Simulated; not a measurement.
A structure of ZnSn(P,As)2 alloy cell SnZnAsP (chalcopyrite start) off equilibrium:

```xyz
16
Lattice="5.8295 0.0000 0.0000 0.0000 5.8295 0.0000 0.0000 0.0000 11.7086" Properties=species:S:1:pos:R:3 pbc="T T T"
Zn     0.0000     0.0000     0.0000
Zn     2.9148     2.9148     5.8543
Zn     0.0000     2.9148     3.0817
Zn     2.9148     0.0000     8.6269
Sn     0.0000     0.0000     5.8543
Sn     2.9148     2.9148     0.0000
Sn     2.9148     0.0000     3.0573
Sn     0.0000     2.9148     8.6513
P      1.5859     1.4486     7.2377
As     4.5133     4.3763     1.5404
As     4.3763     1.3163    10.1682
P      1.4486     4.2436     4.4709
As     1.3163     1.4533     1.5404
P      4.2436     4.3809     7.2377
P      4.3809     1.5859     4.4709
As     1.4533     4.5133    10.1682
```

Level of theory: PBE (plane waves to 420 eV, PAW). No spin–orbit coupling. Its k-point mesh 4×4×2, Fermi–Dirac width 0.01 eV.

Problem. What forces act on the atoms (eV/Å, in the order given), and what is the pressure?

Solution. 
```csv
atom,Fx,Fy,Fz
Zn1,0.000,0.000,0.000
Zn2,0.000,0.000,0.000
Zn3,0.000,0.000,-0.040
Zn4,0.000,0.000,0.040
Sn5,0.000,0.000,0.000
Sn6,0.000,0.000,0.000
Sn7,0.000,0.000,-0.075
Sn8,0.000,0.000,0.075
P9,-0.107,0.089,0.123
As10,0.076,-0.057,-0.091
As11,-0.057,-0.076,0.091
P12,0.089,0.107,-0.123
As13,-0.076,0.057,-0.091
P14,0.107,-0.089,0.123
P15,-0.089,-0.107,-0.123
As16,0.057,0.076,0.091
```

Pressure: -0.40 GPa.
